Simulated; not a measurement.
**PbZrO3: uniaxial stress, 1 GPa compression along x**

Take PbZrO3 in a polar five-atom perovskite cell (space group Amm2, No. 38; a = 4.133 Å, b = 5.894 Å, c = 6.024 Å) as the base. This is a model phase without octahedral tilts, not the antiferroelectric Pbam ground state. Axes: x, y, z lie along a, b, c of the conventional cell.

Perturbation: uniaxial stress, 1 GPa compression along x, with the cell and atoms free to relax against it.

All numbers come from r2SCAN (PAW; 500 eV plane waves; without spin-orbit coupling), earlier PAW set. Settings: 8×8×8 k-points, 0.05 eV Fermi–Dirac smearing.

* **Space group**: Amm2 (No. 38) (base Amm2 (No. 38))
* **Shortest interatomic distance**: 2.016 Å (base 2.016 Å)
* **Energy relative to the base (free energy F)**: +0.2 meV/atom
* **Band gap**: 3.12 eV (base 3.12 eV)
* **Gap character**: indirect, Z → S (base indirect, Z → S)
* **Smallest direct gap**: 3.39 eV (base 3.38 eV)
* **Width of the top valence band**: 1.20 eV (base 1.16 eV)
* **Hole mass**: 0.35 mₑ along x, 0.95 mₑ along y, 0.90 mₑ along z (at Z) (base 0.35 mₑ along a, 0.96 mₑ along b, 0.91 mₑ along c (at Z))
* **Strain response (xx, yy, zz)**: (−0.50, +0.15, +0.15) %

Final structure:

```
PbZrO3
1.0
    4.11244     0.00000     0.00000
    0.00000     2.95148     3.01665
    0.00000    -2.95148     3.01665
Zr Pb O
1 1 3
Direct
  0.50000   0.50621   0.50621
  0.00000   0.94827   0.94827
  0.50000   0.03063   0.56180
  0.50000   0.56180   0.03063
  0.00000   0.56008   0.56008
```

With Pb present, leaving out spin-orbit coupling can change the band edges. Effective masses come from finite differences of ±0.01 Å⁻¹. Beyond what the load breaks, stability against distortions was not tested.
